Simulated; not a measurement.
Take BeTe in the zinc blende structure (space group F-43m, No. 216; a = 5.6638 Å) as the base. Axes: x, y, z lie along the cube axes.

All numbers come from DFT with PBE, PAW potentials and a 420 eV plane-wave cutoff, spin-orbit coupling left out, earlier PAW set.

A first run, uniaxial strain ε_yy = −2.26 %, gives secant values C11 ≈ 99 GPa and C12 ≈ 40 GPa from its stress. A second run applies isotropic strain −1.73 %.

Problem. What does linear elasticity predict for the bulk modulus −ΔP/(ΔV/V₀) in the second run, and what does the run give?

Solution. Linear elasticity: (C11 + 2 C12)/3 = 60 GPa. The run gives 64 GPa; any difference comes from nonlinear terms at these strains and numerical noise.

Stability against distortions was not tested.
